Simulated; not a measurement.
The starting structures come from a database of crystals and need not be the phases stable at ambient conditions.

Inside the gap of an insulator the Bloch states are evanescent, with a wavenumber k + iκ along the transport direction.

```yaml
crystal:
  lattice:
    - [3.87847, 0.00000, 0.00000]
    - [-1.93923, 3.35885, 0.00000]
    - [1.93923, 1.11962, 3.16675]
  atoms:
    - { symbol: Na, position: [0.50000, 0.75000, 0.75000] }
    - { symbol: Na, position: [0.50000, 0.25000, 0.25000] }
    - { symbol: O, position: [0.00000, 0.00000, 0.00000] }
```

The cell is taken as given.

Transport runs along the normal of the first two printed cell vectors, the (111) plane of the conventional cell.

No gap correction and no spin-orbit coupling; mid-gap is the computed energy nearest the middle.

**Question.** Predict the band gap and the smallest decay constant κ at mid-gap from the program with r2SCAN.

**Answer.** Gap 2.65 eV on a 12×12×12 mesh; κ = 0.270 1/Å, at the zone centre.
